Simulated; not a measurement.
Consider SnTe in the rock salt structure (space group Fm-3m, No. 225; a = 6.370 Å).

Computed with an electronic-structure code, r2SCAN, PAW, cutoff 500 eV, scalar-relativistic without spin-orbit coupling.

One change was made to it. Results:

The band gap becomes zero (base: 0.13 eV); the volume per atom falls by 1.37 Å³, from 32.30 Å³ to 30.93 Å³.

Task: What was done to the base?
A. pressure 9 GPa
B. pressure 22.5 GPa
C. pressure −1 GPa
D. pressure 2.1 GPa

Result: D, pressure 2.1 GPa. For comparison, the volume per atom in the other runs: pressure 22.5 GPa gives 24.40 Å³; pressure −1 GPa gives 33.09 Å³; pressure 9 GPa gives 27.86 Å³.

Spin-orbit coupling, missing from the scalar runs, can matter with Te. Load acts through the strain it causes; cell and atoms are relaxed under it. Stability against distortions to lower symmetry was not tested. Competing phases were not computed, and the real material may leave this structure well within this range. All final runs are without spin polarisation. A zero or small gap at this level can be the functional's error rather than a property of the material.
